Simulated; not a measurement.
## Gaps and masses across 12 crystals of space group Fm-3m

All by r2SCAN, rigid bands; geometry: cell and atoms relaxed with PBEsol.

| Crystal | volume per atom (Å³) | band gap | electron conductivity mass | E_g(mₑ/m* − 1) |
|---|---|---|---|---|
| YN | 14.3 | 0.54 eV | 0.22 mₑ | - |
| CaSe | 25.3 | 2.44 eV | 0.39 mₑ | - |
| BaS | 31.7 | 2.51 eV | 0.44 mₑ | - |
| CsH | 30.6 | 2.61 eV | 0.47 mₑ | - |
| MgS | 17.4 | 3.49 eV | 0.37 mₑ | - |
| LiH | 7.9 | 3.62 eV | 0.31 mₑ | - |
| NaH | 13.8 | 4.40 eV | 0.48 mₑ | - |
| KBr | 35.1 | 5.15 eV | 0.39 mₑ | 8.0 eV |
| MgO | 9.4 | 5.61 eV | 0.37 mₑ | 9.5 eV |
| NaCl | 22.0 | 5.98 eV | 0.41 mₑ | 8.5 eV |
| NaF | 12.4 | 7.15 eV | 0.58 mₑ | - |
| LiF | 8.0 | 10.20 eV | 0.89 mₑ | - |

The last column is given for three crystals whose electrons sit in one nearly round valley (density-of-states mass close to the conductivity mass). A dash doesn't rule out such a valley: LiF, with its much heavier electrons, has one too.

Question: Does the electron mass follow the gap, and the gap the size of the cell?

Answer: The mass follows the gap loosely (rank correlation 0.52), and the gap follows the volume per atom weakly at most (-0.44). Rows with one valley and with several are mixed here. Lightest electrons: YN (Fm-3m); heaviest: LiF (Fm-3m).

Masses are for dilute carriers at 300 K, harmonic means over directions unless an axis is named. Spin-orbit coupling is left out.

Formula and space group known from diffraction (Crystallography Open Database), not checked to be the room-temperature form: BaS (Fm-3m), CaSe (Fm-3m), CsH (Fm-3m).
